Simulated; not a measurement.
Base system: an 8-atom supercell of Ru in the hcp (Mg type) structure (space group P6_3/mmc, No. 194; a = 2.722 Å, c = 4.291 Å) at its relaxed geometry.

Level of theory: DFT with PBE, PAW potentials and a 420 eV plane-wave cutoff, no SOC, earlier PAW set.

One neutral defect a cell, atoms relaxed at fixed cell.

One change was made to it. Results:

```json
[
 {"quantity": "largest displacement of a host atom from its site in the perfect cell", "base": "–", "after": "0.01 Å"},
 {"quantity": "pressure", "base": "0.0 GPa", "after": "1.4 GPa"}
]
```

Task: Name the change that was made.
(A) Li interstitial (started 1.73 Å from the nearest host atom)
(B) Os on a Ru site
(C) Ru vacancy, symmetric start

Result: B, Os on a Ru site. For comparison, the pressure in the other runs: Ru vacancy, symmetric start gives -11.4 GPa; Li interstitial (started 1.73 Å from the nearest host atom) gives 29.1 GPa.

The cell is small, so the values are those of an ordered compound at a high defect concentration; dilute-limit values will differ. Defects with a symmetric start kept the site's symmetry and may sit on a saddle; the others started slightly shaken. All final runs are without spin polarisation.
